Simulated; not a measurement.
Surface energy of the (332) surface of bcc Nb in its 1x1 cell, outermost plane spacing 0.71 Å in the ideal cut, worked from total energies, which count from the potentials' own zero.

Computed with RPBE, at the PBE geometry (plane waves to 420 eV, PAW).

Set-up: 15 atoms, 9.9 Å thick at the start (thin: gaps and levels are the slab's own); mesh 8x7x1; 0.1 eV smearing; dipole correction on; single point; on the structure that PBE left under its start's symmetry; no spin, no spin-orbit, no U.

```tsv
quantity	value
slab, Nb15	-68380.5685 eV
bulk cell, Nb, on the slab's in-plane mesh	-4559.1769 eV
area of one face	25.708 Å²
```

### Question
What surface energy follows, as the mean over the slab's two faces?

### Answer
the slab holds N = 15 bulk cells, so E(slab) − N·E(bulk) = 7.084 eV. Divided by 2A = 51.42 Å² this is 137.8 meV/Å², and with 1 eV/Å² = 16.02 J/m², γ = 2.21 J/m².
